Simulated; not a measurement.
Base system: CdS in the wurtzite structure (space group P6_3mc, No. 186; a = 4.196 Å, c = 6.830 Å).

Method: PBE, PAW, cutoff 420 eV, spin-orbit coupling left out.

For the base:

Gap between the host's bands: 1.11 eV
Gap character: direct at Γ

Now apply this change: hole doping at 1.0×10^21 cm⁻³ (0.104 per cell), with a uniform compensating background at fixed cell and a 300 K Fermi–Dirac width.

**Question.** What does the calculation give for the Fermi level from band edge, gap between the host's bands and gap character after the change?

**Answer.** The Fermi level relative to the doped band's edge (positive inside the band; to 0.05 eV) amounts to +0.15 eV; the gap between the host's bands goes up by 0.05 eV, from 1.11 eV to 1.16 eV; the gap character remains direct at Γ.

Charged cell with a jellium background: band edges are those of the host's band count, energies are not comparable with the neutral cell, and many-body gap narrowing is missing. No phonon test of stability was made.
